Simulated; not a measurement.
What uniaxial strain ε_xx = −0.50 % does to Zr

Consider Zr in the hcp (Mg type) structure (space group P6_3/mmc, No. 194; a = 3.2304 Å, c = 5.1788 Å; relaxed with 0.1 eV smearing). Axes: x lies along a and z along c of the hexagonal cell.

Now apply this change: uniaxial strain ε_xx = −0.50 %, all other strain components held at zero, atoms relaxed at fixed cell.

Method: PBE, no SOC. Settings: 21×21×11 k-points, 0.1 eV Fermi–Dirac smearing.

| quantity | base | changed | shift |
|---|---|---|---|
| volume per atom | 23.40 Å³ | 23.28 Å³ | -0.12 Å³ |
| shortest interatomic distance | 319.1 pm | 318.6 pm | -0.5 pm |
| energy relative to the base (free energy F) | 0 meV/atom | +0.2 meV/atom | +0.2 meV/atom |
| pressure (mean of the normal stresses, compression positive) | 0.0 GPa | 0.5 GPa | +0.5 GPa |
| band gap | zero | zero | – |
| stress (xx, yy, zz, yz, xz, xy; compression positive) | – | (0.7, 0.3, 0.3, 0.0, 0.0, 0.0) GPa | – |

Whether these cells are dynamically stable was not tested. The final runs are not spin-polarised.
